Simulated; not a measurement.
```xyz
18
Lattice="3.5918 0.0000 0.0000 -1.7959 3.1106 0.0000 0.0000 0.0000 44.9000" Properties=species:S:1:pos:R:3 pbc="T T T"
F      1.7959     1.0369    12.8246
Ca     0.0000     0.0000    13.7844
F      0.0000     2.0737    14.7034
F      0.0000     0.0000    16.3372
Ca     0.0000     2.0737    17.2531
F      1.7959     1.0369    18.1673
F      0.0000     2.0737    19.8023
Ca     1.7959     1.0369    20.7170
F     -1.7959     3.1106    21.6316
F      1.7959     1.0369    23.2683
Ca     0.0000     0.0000    24.1830
F      0.0000     2.0737    25.0977
F      1.7959     3.1106    26.7327
Ca     0.0000     2.0737    27.6469
F      1.7959     1.0369    28.5628
F      0.0000     2.0737    30.1967
Ca     1.7959     1.0369    31.1156
F      1.7959     3.1106    32.0754
```

The numbers are results of PBE+D3(BJ) (plane waves to 420 eV, PAW), not measurements. Scalar-relativistic, without spin–orbit coupling; PBE gaps are too small against experiment. Its k-point mesh 9×9×1, Fermi–Dirac width 0.01 eV. A dipole correction is on. The atoms were relaxed with the cell held fixed; its in-plane spacing of 3.59 Å is well short of that in bulk fluorite CaF2, so the gap and band edges are those of a film compressed in plane.

Q: Name the layers and their stacking, and give its gap.

A: 6 layers of CaF2-ML, started at parallel, shifted by (1/3,2/3) (facing atoms over hollows or bridges; CaF2-ML a predicted or substrate-bound sheet, here free).
```
Property                                                                                                                                          Value
---------------------------------------------------------------------  --------------------------------------------------------------------------------
step of the vacuum level across the stack (top less bottom)                                                                                     0.00 eV
bonding between the layers                                             chemical, by the spacing and the binding; the sheets are no longer the free ones
PBE gap over the mesh and listed points off it                                                            7.45 eV, indirect (lowest direct gap 7.55 eV)
valence and conduction edges under the vacuum level of the lower face                                                                  8.88 and 1.43 eV
```
